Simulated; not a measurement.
Volume per atom (Å³/atom) of solids drawn from the class of silicides and borides, at two levels: LDA (PAW), and PBEsol (PAW).

```tsv
solid	LDA	PBEsol
AlB2-type TiB2	8.17	8.37
C11b MoSi2	13.06	13.27
AlB2-type HfB2	9.51	9.73
AlB2-type ZrB2	9.88	10.07
C11b WSi2	13.14	?
HfSi (Pnma, No. 62)	16.28	16.67
AlB2-type MgB2	9.19	9.48
```

Task: Estimate the withheld PBEsol value from the other rows.

Result: One way: carry over the typical ratio. The ratios PBEsol / LDA of the other rows, in order: 1.0161, 1.0192, 1.0231, 1.0240, 1.0245, 1.0316; median 1.02355. C11b WSi2: 13.14 × 1.02355 = 13.45 Å³/atom; the run gives 13.36 Å³/atom. The ratios spread from 1.0161 to 1.0316, so such an estimate is rough.

Over all 7 rows PBEsol is the larger in 7.

The program's runs of these crystals have no spin polarisation.

Spin–orbit coupling is left out, also for the solids with elements from indium on (AlB2-type HfB2, C11b WSi2, HfSi); its size isn't shown.

The program's density-functional and Hartree–Fock values are scalar-relativistic unless marked +SOC, with PAW data made under PBE.
